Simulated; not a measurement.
Relaxation of the outer planes of the (111) surface of rock-salt SrO in its 1x1 cell (cut with top plane O, bottom plane O), relaxed from an ideal cut (the real face may reconstruct), outermost plane spacing 1.50 Å in the ideal cut (one of several cuts of this face), with 1 O a cell over the bulk's ratio, from a spin-polarised start.

These are PBE (plane waves to 420 eV, PAW) values and carry that method's errors.

Model: 9-atom slab, O5Sr4, 12.0 Å thick at the start, 8x8x1 mesh, Fermi-Dirac 0.025 eV, dipole correction, all atoms relaxed; held to the start's symmetry, so lower structures may exist; spin-polarised from one start with parallel moments (other orders not tried), no spin-orbit, no U. The slab shows no gap over 0.04 eV on its mesh. The parallel start was not kept: the run ended with moments of about 0.74 μB on the outermost O atoms, opposite on the two faces, so that the total is zero.

| plane | atoms | bulk spacing to the next (Å) | relaxed spacing (Å) | change (%) | rumpling (Å) |
|---|---|---|---|---|---|
| 1 | O | 1.500 | 1.041 | -30.6 | 0.00 |
| 2 | Sr | 1.500 | 1.632 | 8.8 | 0.00 |
